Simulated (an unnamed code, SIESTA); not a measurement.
**VAs₂ (C2/m, 6 atoms in the cell) computed with different codes at matched settings**

Self-consistent single point.

```yaml
crystal:
  lattice:
    - [4.57203, -1.66213, 0.00000]
    - [4.57203, 1.66213, 0.00000]
    - [-3.77514, 0.00000, 6.55013]
  atoms:
    - { symbol: V, position: [0.84537, 0.84537, 0.80540] }
    - { symbol: V, position: [0.15463, 0.15463, 0.19460] }
    - { symbol: As, position: [0.59591, 0.59591, 0.89547] }
    - { symbol: As, position: [0.40409, 0.40409, 0.10453] }
    - { symbol: As, position: [0.14758, 0.14758, 0.53483] }
    - { symbol: As, position: [0.85242, 0.85242, 0.46517] }
```

Shared settings, as the unnamed code writes them: kpoints.mp_grid.grid = 5 5 3; magnetization.spin_orbit = true; scf.occupations.method = gaussian; scf.occupations.width = 0.2 eV. Potentials and cutoffs stand in the table.

```
code                                                                                                                                                               model  pressure (GPa)  largest force (eV/Å)       cutoff
------  ----------------------------------------------------------------------------------------------------------------------------------------------------------------  --------------  --------------------  -----------
SIESTA  GGA PBEsol with spin-orbit coupling, numerical atomic orbitals TZP, PseudoDojo PBEsol fully relativistic norm-conserving potentials (rewritten from UPF to PSML)               –                 0.262  grid 350 Ry
unnamed                                                                                                         PBEsol with spin-orbit coupling, PAW files made with PBE           -7.58                 0.167      default
```

Size of the force on each atom (eV/Å): Sizes of forces hide their directions.

| code | V1 | V2 | As3 | As4 | As5 | As6 |
|---|---|---|---|---|---|---|
| SIESTA | 0.140 | 0.140 | 0.098 | 0.098 | 0.262 | 0.262 |
| unnamed code | 0.060 | 0.060 | 0.077 | 0.077 | 0.167 | 0.167 |

A dash marks a value that a program does not give, or that is left out as unsure.

SIESTA uses small atom-centred bases, whose incompleteness enters pressures, forces and empty levels differently from a plane-wave cutoff.

The shared mesh is coarse (it stands for a supercell whose shortest vector is 17 Å), so the values are not converged in it.

The starting cell comes from a database of computed structures (which also holds hypothetical and non-ambient phases and stackings), without a prior relaxation at this level. Its lattice was rescaled by a random factor within 2.5 % of one.

Keys are those of the unnamed code.
